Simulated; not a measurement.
Cost and result by functional for the surface energy, mean of two unlike faces, of the (111) surface of NiAl in its 1x1 cell (cut with top plane Ni, bottom plane Al), outermost plane spacing 0.83 Å in the ideal cut, in the program (plane waves, PAW). Single points on the PBE structure, on one kind of machine; costs are rough ratios of the slab run's core time (references not counted) to the cheapest single point. r2SCAN's cost holds its higher cutoff (500 against 420 eV). Differences are taken against r2SCAN for comparison alone: no measured value is at hand, so the table doesn't rank accuracy.

Model: 14-atom slab, Al7Ni7, 10.9 Å thick at the start, 11x11x1 mesh, Fermi-Dirac 0.1 eV, dipole correction, all atoms relaxed; symmetry of the start imposed; no spin (magnetic order not tried), no spin-orbit, no U. These notes are the PBE run's.

```tsv
functional	relative cost	surface energy, mean of two unlike faces, (J/m²)	less r2SCAN (J/m²)
LDA	1	2.37	0.12
RPBE	1	1.84	-0.41
PBEsol	1	2.28	0.03
r2SCAN	2	2.25	0.00
PBE (the relaxed run's value)	–	2.00	-0.25
```

The values span 0.53 J/m², while the single points' costs differ by a factor of roughly 2. Differences are of unrounded values.

The program is a first-principles code.
